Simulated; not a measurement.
Ti2Ga (P6₃/mmc, No. 194): properties by level of theory

```csv
level (code),lattice parameter a (Å),lattice parameter c (Å)
LDA,4.434,5.307
PBE,4.535,5.466
PBEsol,4.480,5.383
```

The program's density-functional and Hartree–Fock values are scalar-relativistic unless marked +SOC, with PAW data made under PBE.

The program is a quantum-chemistry and plane-wave code.
